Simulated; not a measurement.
Take Nb in the bcc (W type) structure (space group Im-3m, No. 229; a = 3.271 Å) as the base.

The change: a fraction x = 0.667 of the Nb sites is given to Zr, ordered in a cell of 3 atoms (starting symmetry P-3m1) and fully relaxed.

The other end (x = 1) is Zr in the bcc (W type) structure (space group Im-3m, No. 229; a model cell): 21.81 Å³/atom, gap zero; this end may not be an ambient phase.

Levels (PAW): PBEsol (420 eV, spin-orbit coupling left out); r2SCAN (500 eV, no spin-orbit coupling).

The geometry is relaxed with PBEsol.

```
Quantity           Value
---------------  -------
PBEsol pressure  0.0 GPa
```

What does r2SCAN give at this geometry for the pressure?

The pressure goes from zero to 4.9 GPa.

Single points use the geometry relaxed with PBEsol. Their cutoffs differ, which shifts pressures a little. These are small ordered cells, not random alloys; other orderings at the same x differ. No phonon test of stability was made. The final runs are not spin-polarised. An odd electron count without spin: Zr2Nb. Zr2Nb has a high density of states at the Fermi level and may be magnetic at this level. This is not the structure that Zr has at room temperature and ambient pressure.
